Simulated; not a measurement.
The parent structure is TiSi2 (space group Fddd, No. 70; a = 4.8062 Å, b = 8.2649 Å, c = 8.5648 Å). Axes: x, y, z lie along a, b, c of the conventional cell.

Computed with Kohn–Sham DFT with the PBE functional, run with PAW and 420 eV plane waves, without spin-orbit coupling, earlier PAW set.

Before the change:

| Property | Result |
|---|---|
| Pressure | 0.0 GPa |
| Shortest interatomic distance | 2.534 Å |
| Band gap | zero |

It is then changed as follows: tensor shear ε_xz = +1.26 % (engineering shear γ = 0.0252), atoms relaxed at fixed cell.

Question: How does this affect the energy relative to the base?

Answer: The energy goes up by 2.9 meV/atom.

Question: What happens to the largest internal atomic displacement?

Answer: The largest internal atomic displacement comes out as 0.022 Å.

Question: Predict the new pressure.

Answer: The pressure (mean of the normal stresses, compression positive) hardly moves (0.0 GPa against 0.1 GPa).

Question: How does this affect the shortest interatomic distance?

Answer: The shortest interatomic distance decreases by 0.014 Å (2.534 Å → 2.520 Å).

Question: Estimate the effect on the band gap.

Answer: The band gap remains zero.

Without a gap, meshes like the base's 13×13×13 leave anisotropic stresses uncertain by several tenths of a GPa, and small strain energies with them. The cells carry an imposed strain or load. Stability against distortions was not tested. The final runs are not spin-polarised.
